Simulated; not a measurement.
Base system: MoSi2 (space group I4/mmm, No. 139; a = 3.217 Å, c = 7.875 Å; relaxed with 0.1 eV smearing). Axes: x, y, z lie along a, b, c of the conventional cell.

Calculations: DFT with PBE, PAW potentials and a 420 eV plane-wave cutoff, without spin-orbit coupling.

Perturbation: the cell is compressed by 2.50 % along x with no lateral relaxation, atoms relaxed at fixed cell.

Predict the new energy relative to the base.

The energy goes up by 11 meV/atom.

What happens to the stress?

The stress (xx, yy, zz, yz, xz, xy; compression positive) is (10.4, 3.1, 2.4, 0.0, 0.0, 0.0) GPa.

The cells carry an imposed strain or load. Whether these cells are dynamically stable was not tested. All final runs are without spin polarisation.
